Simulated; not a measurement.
This concerns the formation energy of BeS (P6₃/mmc) from the elements. Reaction: S (Fddd) + Be (hcp) → BeS (P6₃/mmc). The sign is products less reactants. The value is per atom of the solid.

BeS (P6₃/mmc), 4 atoms in the cell; this is a structure built by hand that this text hasn't matched to a measured one, k-point mesh 12×12×6 on the run's own vectors.
```
CELL_PARAMETERS angstrom
      3.46382     0.00000     0.00000
     -1.73191     2.99975     0.00000
      0.00000     0.00000     6.06883
ATOMIC_POSITIONS crystal
  Be 0.33333 0.66667 0.25000
  Be 0.66667 0.33333 0.75000
  S  0.33333 0.66667 0.75000
  S  0.66667 0.33333 0.25000
```

S (Fddd), 32 atoms in the cell, k-point mesh 4×4×4 on the run's own vectors. Conventional cell: a = 10.321 Å, b = 12.692 Å, c = 24.375 Å, α = 90.00°, β = 90.00°, γ = 90.00°.

Be (hcp, P6₃/mmc), 2 atoms in the cell, k-point mesh 30×30×16 on the run's own vectors. Conventional cell: a = b = 2.2158 Å, c = 3.4965 Å, α = β = 90.00°, γ = 120.00°.

All numbers come from an electronic-structure code, plane waves with PAW, the program's default PAW set, cutoff 500 eV. The structures are at rest with PBE+D3(BJ); other levels are single points on them. Neutral cells; Fermi-Dirac smearing of at most 0.10 eV in the solids, energies taken to zero width. The lattices are those relaxed with PBE+D3(BJ), so at other levels the solids can be strained. Larger cells are relaxed from a start prepared with the learned potential CHGNet, on a coarser mesh till forces fall under 0.03 eV/Å, which some starts already meet. A dispersion term (D3(BJ), or D4 for r2SCAN) was computed beside these levels and is taken off wherever the name lacks it. Nuclei at rest; no vibrational terms. No structure search was made; lower ones may exist.

**Question.** Predict the value from r2SCAN.

**Answer.** -1.01 eV/atom, for S (Fddd) + Be (hcp) → BeS (P6₃/mmc).
